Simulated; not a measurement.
The parent structure is KNbO3 in the cubic perovskite structure (space group Pm-3m, No. 221; a = 3.996 Å).

Structures relaxed with r2SCAN (PAW, scalar-relativistic without spin-orbit coupling).

Base:

Simulated powder pattern, Co Kα, λ = 1.79026 Å (kinematic, ideal powder, no thermal factors, no anomalous dispersion; the 8 strongest lines at most, above 2 %, up to 2θ = 90°):

```tsv
2θ (°)	I/Imax (%)	hkl
25.89	45	(100)
36.94	100	(110)
53.23	40	(200)
60.11	18	(210)
66.55	36	(211)
78.63	23	(220)
84.44	8.7	(221)
```

Perturbation: Se replaces 66.7 % of the O, ordered in a cell of 10 atoms (starting symmetry Imma) and fully relaxed.

Starting cell:

```xyz
10
Lattice="-4.7858 -4.7858 0.0000 -4.7858 0.0000 -4.7858 0.0000 -4.7858 -4.7858" Properties=species:S:1:pos:R:3 pbc="T T T"
K      0.0000     0.0000     0.0000
K     -4.7858    -4.7858    -4.7858
Nb    -7.1787    -7.1787    -7.1787
Nb    -2.3929    -2.3929    -2.3929
O      0.0000    -2.3929    -2.3929
Se    -4.7858    -2.3929    -2.3929
Se    -7.1787    -2.3929    -4.7858
Se    -2.3929    -2.3929    -4.7858
Se    -7.1787    -4.7858    -2.3929
O     -2.3929    -4.7858    -2.3929
```

After the change:

Simulated powder pattern, Co Kα, λ = 1.79026 Å (kinematic, ideal powder, no thermal factors, no anomalous dispersion; the 8 strongest lines at most, above 2 %, up to 2θ = 90°):

```json
[
 {"2θ (°)": "22.89", "I/Imax (%)": "100", "hkl": "(101)"},
 {"2θ (°)": "37.52", "I/Imax (%)": "40", "hkl": "(022)"},
 {"2θ (°)": "38.63", "I/Imax (%)": "32", "hkl": "(211)"},
 {"2θ (°)": "39.28", "I/Imax (%)": "23", "hkl": "(220)"},
 {"2θ (°)": "40.14", "I/Imax (%)": "72", "hkl": "(040)"},
 {"2θ (°)": "46.71", "I/Imax (%)": "31", "hkl": "(141)"},
 {"2θ (°)": "46.77", "I/Imax (%)": "76", "hkl": "(202)"},
 {"2θ (°)": "63.30", "I/Imax (%)": "61", "hkl": "(242)"}
]
```

The indices refer to each structure's own conventional cell; one index is shown for lines that coincide. The space group is now Imma (No. 74).

Each cell is one ordered arrangement of few atoms, which overstates ordering effects compared with a random alloy. Stability against distortions was not tested. No Hubbard U is applied, and correlation can decide whether such a compound is a metal. The final runs are not spin-polarised. Many cubic perovskites are stable only at high temperature; tilts and polar distortions were not tested. This is not the structure that KNbO3 has at room temperature and ambient pressure.
